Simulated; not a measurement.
zincblende CdTe (F-43m): a fit under hydrostatic pressure (both signs)

Cell and atoms relaxed with PBEsol to each stress σ (compression positive); gaps by PBE with spin-orbit coupling, rigid bands (plane waves, PAW). Unloaded cell: a = 4.589 Å, b = 4.589 Å, c = 4.589 Å, α = 60.00°, β = 60.00°, γ = 60.00°.

```
σ (GPa)  ln(V/V₀) (%)  gap (eV)
-------  ------------  --------
0                   0     0.492
-1.50            4.00     0.377
-1.00            2.57     0.417
-0.50            1.26     0.456
1.00            -2.29     0.562
2.00            -4.35     0.623
3.00            -6.25     0.680
```

### Question
Fit E_g = 0.492 eV + aσ + bσ² and ε = cσ + dσ² to the loaded rows by least squares.

### Answer
a = 0.0720 eV/GPa, b = -0.00311 eV/GPa²; c = -2.45 %/GPa, d = 0.127 %/GPa².

### Question
One run was withheld, at σ = 0.50 GPa. Predict its gap and its ln(V/V₀), then set them beside the run.

### Answer
E_g = 0.492 + (0.0720)(0.50) + (-0.00311)(0.50)² = 0.527 eV and ε = (-2.45)(0.50) + (0.127)(0.50)² = -1.19 %. The run gave 0.528 eV and -1.17 %, misses of 0.001 eV and 0.02 percentage points.

Gaps are resolved to about 0.01 eV; third decimals are kept for the arithmetic. Every relaxation keeps the zincblende phase (space group F-43m under this load), so a transition, a distortion that breaks the symmetry or fracture can't show.
